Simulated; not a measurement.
Start from GaN in the wurtzite structure (space group P6_3mc, No. 186; a = 3.183 Å, c = 5.184 Å).

Level of theory: r2SCAN (PAW, without spin-orbit coupling).

Before the change:

| Quantity | Value |
|---|---|
| Width of the top valence band | 2.85 eV |
| Band gap | 2.35 eV |

Now apply this change: a hydrostatic pressure of 3 GPa.

Question: Predict the new width of the top valence band and band gap.

Answer: The width of the top valence band increases by 0.05 eV (2.85 eV → 2.90 eV); the band gap goes up by 0.10 eV, from 2.35 eV to 2.45 eV.

Load acts through the strain it causes; cell and atoms are relaxed under it. Stability against distortions was not tested. GaN turns to the denser rock-salt phase only at far higher pressure, so wurtzite is still the right structure here.
